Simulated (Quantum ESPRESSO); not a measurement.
# A short convergence ladder for Bi2Te3 (R3m, 5 atoms in the cell)

```xyz
5
Lattice="10.2929 -2.2010 0.0000 10.2929 2.2010 0.0000 9.8223 0.0000 3.7830" Properties=species:S:1:pos:R:3 pbc="T T T"
Bi    12.2128     0.0000     1.5194
Bi    18.2448     0.0000     2.2698
Te     0.0000     0.0000     0.0000
Te     6.3857     0.0000     0.7944
Te    24.0223     0.0000     2.9886
```

Base method: PBE, GBRV 1.5 ultrasoft (PBE) pseudopotentials (plane waves; Quantum ESPRESSO 7.5).

Base settings: ecutwfc = 40 Ry; ecutrho = 200 Ry; occupations = smearing; smearing = fermi-dirac; degauss = 0.000734986 Ry; potentials = {Bi: bi_pbe_v1.uspp.F.UPF, Te: te_pbe_v1.uspp.F.UPF}; K_POINTS = automatic 3 3 3 0 0 0; conv_thr = 1e-11 Ry.

The count of work is k-points × plane waves × bands × iterations; it is no time. Core times come from one kind of shared machine, to one figure; runs under 30 s give none.

**The plane-wave cutoff**

Moved along: ecutrho.

The second cell is the first with its lattice scaled by 0.98.

The mesh stays at the base's, so the ladder's end is converged at best in this setting alone.

Only quantities that move along the ladder and can be compared are tabulated.

```tsv
ecutwfc	free energy less the last step's (meV/atom)	energy of the compressed cell less the first (meV/atom)	pressure (GPa)	largest difference of a force vector from the last step's (eV/Å)	count of work / last	core time / last (rough)
14 Ry	251.70	42.87	-1.95	0.108	0.20	0.2
18 Ry	188.16	42.86	1.14	0.008	0.29	0.2
36 Ry	8.34	42.16	1.38	0.001	0.85	0.9
40 Ry	0.00	42.14	1.33	0.000	1.0	1
```

Coarsest ecutwfc that holds the pressure within 0.5 GPa of the last step, with all finer ones: 18 Ry, at 0.29 of the last step's count of work and about 0.2 of the last step's time; the step before is off by 3.3 GPa.

Coarsest ecutwfc that holds the free energy within 5 meV/atom: not settled: the last two steps still differ by 8.3 meV/atom, over half the tolerance, so the ladder does not show it.

Coarsest ecutwfc that holds the energy of the compressed cell less the first within 0.5 meV/atom of the last step, with all finer ones: 36 Ry; the step before is off by 0.72 meV/atom.

At the lowest cutoff the pressure lies 3.3 GPa under the last step's, the usual sign of Pulay stress in an incomplete plane-wave basis.

On the base run: the starting cell has typed, rounded lattice constants, without a prior relaxation at this level. Its lattice was rescaled by up to half a per cent. One atom was moved a little off its site on purpose.
